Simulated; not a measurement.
Step 1 of the relaxation of N interstitial in bcc Mo, charge 0: positions (Å) and forces (eV/Å). These are PBE, PAW (plane waves to 420 eV) values and carry that method's errors. 4×4×4 shifted k-points, no spin polarisation. The relaxation began from host sites. No random moves were made, so the site's symmetry is held. Other starts of this defect can end lower.

```
55
Lattice="9.4825 0.0000 0.0000 0.0000 9.4825 0.0000 0.0000 0.0000 9.4825" Properties=species:S:1:pos:R:3:forces:R:3 pbc="T T T"
Mo     0.0000     0.0000     0.0000    0.0516   -0.0733   -0.1267
Mo     1.5804     1.5804     1.5804   -6.6041    3.3512    0.0000
Mo     0.0000     0.0000     3.1608    0.0516   -0.0733    0.1267
Mo     1.5804     1.5804     4.7412   -0.1267    0.0733   -0.0516
Mo     0.0000     0.0000     6.3216   -0.0041    0.0697    0.0000
Mo     1.5804     1.5804     7.9020   -0.1267    0.0733    0.0516
Mo     0.0000     3.1608     0.0000   -0.3321    0.3125   -0.2195
Mo     1.5804     4.7412     1.5804   -0.0814   -0.0849    0.0000
Mo     0.0000     3.1608     3.1608   -0.3321    0.3125    0.2195
Mo     1.5804     4.7412     4.7412    0.0301   -0.0581    0.0424
Mo     0.0000     3.1608     6.3216   -0.0232    0.0644    0.0000
Mo     1.5804     4.7412     7.9020    0.0301   -0.0581   -0.0424
Mo     0.0000     6.3216     0.0000   -0.0424    0.0581    0.0301
Mo     1.5804     7.9020     1.5804   -0.7413   -0.9450    0.0000
Mo     0.0000     6.3216     3.1608   -0.0424    0.0581   -0.0301
Mo     1.5804     7.9020     4.7412   -0.2195   -0.3125    0.3321
Mo     0.0000     6.3216     6.3216    0.0123    0.0895    0.0000
Mo     1.5804     7.9020     7.9020   -0.2195   -0.3125   -0.3321
Mo     3.1608     0.0000     0.0000    0.0000   -3.3512   -6.6041
Mo     4.7412     1.5804     1.5804    6.6041    3.3512    0.0000
Mo     3.1608     0.0000     3.1608    0.0000   -3.3512    6.6041
Mo     4.7412     1.5804     4.7412    0.1267    0.0733   -0.0516
Mo     3.1608     0.0000     6.3216    0.0000   -0.0440    0.0000
Mo     4.7412     1.5804     7.9020    0.1267    0.0733    0.0516
Mo     3.1608     3.1608     0.0000    0.0000    0.9450   -0.7413
Mo     4.7412     4.7412     1.5804    0.0814   -0.0849    0.0000
Mo     3.1608     3.1608     3.1608    0.0000    0.9450    0.7413
Mo     4.7412     4.7412     4.7412   -0.0301   -0.0581    0.0424
Mo     3.1608     3.1608     6.3216    0.0000    0.1226    0.0000
Mo     4.7412     4.7412     7.9020   -0.0301   -0.0581   -0.0424
Mo     3.1608     6.3216     0.0000    0.0000    0.0849   -0.0814
Mo     4.7412     7.9020     1.5804    0.7413   -0.9450    0.0000
Mo     3.1608     6.3216     3.1608    0.0000    0.0849    0.0814
Mo     4.7412     7.9020     4.7412    0.2195   -0.3125    0.3321
Mo     3.1608     6.3216     6.3216    0.0000    0.0537    0.0000
Mo     4.7412     7.9020     7.9020    0.2195   -0.3125   -0.3321
Mo     6.3216     0.0000     0.0000   -0.0516   -0.0733   -0.1267
Mo     7.9020     1.5804     1.5804    0.0000    0.0440    0.0000
Mo     6.3216     0.0000     3.1608   -0.0516   -0.0733    0.1267
Mo     7.9020     1.5804     4.7412    0.0000   -0.0697    0.0041
Mo     6.3216     0.0000     6.3216    0.0041    0.0697    0.0000
Mo     7.9020     1.5804     7.9020    0.0000   -0.0697   -0.0041
Mo     6.3216     3.1608     0.0000    0.3321    0.3125   -0.2195
Mo     7.9020     4.7412     1.5804    0.0000   -0.0537    0.0000
Mo     6.3216     3.1608     3.1608    0.3321    0.3125    0.2195
Mo     7.9020     4.7412     4.7412    0.0000   -0.0895   -0.0123
Mo     6.3216     3.1608     6.3216    0.0232    0.0644    0.0000
Mo     7.9020     4.7412     7.9020    0.0000   -0.0895    0.0123
Mo     6.3216     6.3216     0.0000    0.0424    0.0581    0.0301
Mo     7.9020     7.9020     1.5804    0.0000   -0.1226    0.0000
Mo     6.3216     6.3216     3.1608    0.0424    0.0581   -0.0301
Mo     7.9020     7.9020     4.7412    0.0000   -0.0644    0.0232
Mo     6.3216     6.3216     6.3216   -0.0123    0.0895    0.0000
Mo     7.9020     7.9020     7.9020    0.0000   -0.0644   -0.0232
N      3.1608     0.7902     1.5804    0.0000    0.0000    0.0000
```

The cell's energy here lies 2.54 eV above the relaxed end, reached after 6 steps.
